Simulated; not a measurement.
Bare RuAl wire along [100], square section, 18 atoms a period

All values below come from PBE (plane waves to 420 eV, PAW). Mesh 1×1×20. No spin polarisation, so a magnetic state wasn't tested. Isolated but for its images some 11 Å away. An idealised model, cut from the bulk lattice. Only distortions within the start's symmetry and period were free. Buckling under compression is shut out by symmetry and the short period.

| Item | Value |
|---|---|
| period along the axis (18 atoms) | 2.954 Å |
| largest distance between nuclei across the axis | 10.18 Å |
| energy over the bulk AlRu | +939 meV/atom |
| PBE gap | none (under 0.01 eV) |
| crossings of the Fermi level between Γ and the zone edge (49 points) | 15, each for both spins (ideal conductance 15 × 2e²/h) |
| work function (PBE) | 4.02 eV |
| axial stiffness dF/dε | 148 nN |

```
CELL_PARAMETERS angstrom
     18.50000     0.00000     0.00000
      0.00000    18.50000     0.00000
      0.00000     0.00000     2.95388
ATOMIC_POSITIONS crystal
  Ru 0.31646 0.31646 0.00000
  Ru 0.30363 0.45485 0.00000
  Ru 0.29396 0.60253 0.00000
  Al 0.39099 0.39099 0.50000
  Al 0.38235 0.53923 0.50000
  Al 0.36372 0.68500 0.50000
  Ru 0.45485 0.30363 0.00000
  Ru 0.46654 0.46654 0.00000
  Ru 0.45815 0.62729 0.00000
  Al 0.53923 0.38235 0.50000
  Al 0.54530 0.54530 0.50000
  Al 0.53991 0.69552 0.50000
  Ru 0.60253 0.29396 0.00000
  Ru 0.62729 0.45815 0.00000
  Ru 0.62902 0.62902 0.00000
  Al 0.68500 0.36372 0.50000
  Al 0.69552 0.53991 0.50000
  Al 0.70557 0.70557 0.50000
```
